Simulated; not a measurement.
## By hand: energy of one form of SrTiO3 over another

This concerns the energy of one form of SrTiO3 over another. The value is E(A) − E(B), in meV per atom.

A: SrTiO3 (I4/mcm), 10 atoms in the cell; this is a cell whose start was taken from, or built on, an entry of a structure database, and that this text hasn't matched to a measured one; spin state with PBE: run without spin.
```
CELL_PARAMETERS angstrom
      5.55545     0.00000     0.00000
      0.00000     5.55545     0.00000
     -2.77773    -2.77773     3.94633
ATOMIC_POSITIONS crystal
  Sr 0.25000 0.75000 0.50000
  Sr 0.75000 0.25000 0.50000
  O  0.25000 0.25000 0.50000
  O  0.75000 0.75000 0.50000
  Ti 0.00000 0.00000 0.00000
  Ti 0.50000 0.50000 0.00000
  O  0.22832 0.72832 0.00000
  O  0.27168 0.22832 0.00000
  O  0.77168 0.27168 0.00000
  O  0.72832 0.77168 0.00000
```

B: SrTiO3 (cubic perovskite, Pm-3m), 5 atoms in the cell; spin state with PBE: run without spin. Conventional cell: a = 3.9364 Å, b = 3.9364 Å, c = 3.9364 Å, α = 90.00°, β = 90.00°, γ = 90.00°.

The program with PAW potentials; structures come from PBE relaxations, nuclei static, no net charge. The program runs with its default PAW set. Other levels take these structures. The lattices are those relaxed with PBE, so at other levels the solids can be strained, which adds to the spread. The r2SCAN runs included a D4 dispersion term, which is taken off here; the PBEsol runs had none.

Total energies of the cells in eV, at zero smearing width. They compare only within one column; the weights balance every element.

```tsv
cell	atoms	weight	r2SCAN	PBEsol
A: SrTiO3 (I4/mcm)	10	+1	-15549.41389	-15314.41884
B: SrTiO3 (cubic perovskite)	5	−2	-7774.70602	-7657.20285
```

r2SCAN: (-15549.41389) − 2 × (-7774.70602) = -0.002 eV; dividing by 10 atoms gives 0 meV/atom.

PBEsol: (-15314.41884) − 2 × (-7657.20285) = -0.013 eV; dividing by 10 atoms gives -1 meV/atom.
